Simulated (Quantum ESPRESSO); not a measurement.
σyy against uniaxial strain in antifluorite Be2C (space group 225): C12 (Quantum ESPRESSO, PBEsol)

```xyz
3
Lattice="0.0000 2.1573 2.1573 2.1250 0.0000 2.1573 2.1250 2.1573 0.0000" Properties=species:S:1:pos:R:3 pbc="T T T"
Be     1.0625     1.0787     1.0787
Be     3.1875     3.2360     3.2360
C      0.0000     0.0000     0.0000
```

Method: PBEsol, GBRV 1.5 ultrasoft (PBESOL) pseudopotentials (plane waves; Quantum ESPRESSO). Settings: ecutwfc = 52 Ry; ecutrho = 260 Ry; occupations = smearing; smearing = fermi-dirac; degauss = 0.000734986 Ry; potentials = {Be: be_pbesol_v1.4.uspp.F.UPF, C: c_pbesol_v1.2.uspp.F.UPF}; K_POINTS = automatic 16 16 16 0 0 0; conv_thr = 1e-10 Ry; mixing_beta = 0.5. The cell above is the first row's. The rows stretch one cube axis (x) by the strain ε and hold the other two. Stress is positive in tension. In all rows fractional positions and the k mesh are held.

```
ε (%)  σyy (GPa)
-----  ---------
-1.5      -0.320
-1.0      -0.197
-0.5      -0.086
0.0        0.011
0.5        0.099
1.0        0.175
1.5        0.239
2.0            ?
```

Q: Fit σyy against ε with a parabola, and predict the withheld value at ε = 2.0.

A: Least squares gives σyy = 0.0120 + 0.18614·ε - 0.02324·ε². Residuals (row less fit): -0.0005, 0.0004, 0.0009, -0.0010, -0.0003, 0.0001, 0.0001; standard error 0.0008 (degrees of freedom: 4). The slope at ε = 0, 0.18614 GPa per cent, gives C12 ≈ 100 × 0.18614 = 19 GPa, for the static lattice. At the withheld row, σyy = 0.0120 + 0.18614 × 2.0 - 0.02324 × 2.0² = 0.2913 GPa. The calculation gives 0.292 GPa, 0.0007 GPa above the prediction (0.1 % of the range of σyy in the table). The row lies outside the fitted rows, so this is an extrapolation. From the scatter of the fitted rows alone, a prediction at this place has a standard error of 0.0014 GPa, so the miss is 0.5 times that.

Carrying the step between the two nearest rows on in a straight line would have given 0.303, off by 0.011; series whose last step already gives the withheld value aren't shown. The reference cell has the volume at which an earlier scan in this program and functional put its minimum by a fit. The runs keep the symmetry of the cell, so they don't test it for distortions. The unstrained cell stands at a pressure of -0.01 GPa, and the constants belong to that pressure. By symmetry this strain leaves no force on the atoms; the largest in the rows is 0.000 eV/Å. Cutoffs and mesh are single choices, not tested for convergence of this quantity. Series with a scatter that would blur these digits, or in which a gap closes, are not shown. Strain series were run only where this level's volume lies within 10 % of a first guess from the measured size.
